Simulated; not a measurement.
**A computed series for Pb2Au: element substitutions**

Consider Pb2Au (space group I4/mcm, No. 140; a = 7.324 Å, c = 5.675 Å).

Each row replaces one element on all its sites; cell and atoms are relaxed.

Level of theory: PBEsol, no spin-orbit coupling.

```csv
change,volume per atom,c/a ratio
base,25.37 Å³,0.775
Pb → Tl,24.30 Å³,0.777
Au → Hg,28.02 Å³,0.801
Au → P,[?],[?]
```

Q: What belongs in the blanks?

A: 
- Au → P, volume per atom: 25.54 Å³
- Au → P, c/a ratio: 0.819

No phonon test of stability was made. As relaxed here, HgPb2 and Pb2P are hypothetical phases, not in the database extracts checked. The base started in Ibam and relaxed to I4/mcm at this level. The final runs are not spin-polarised.
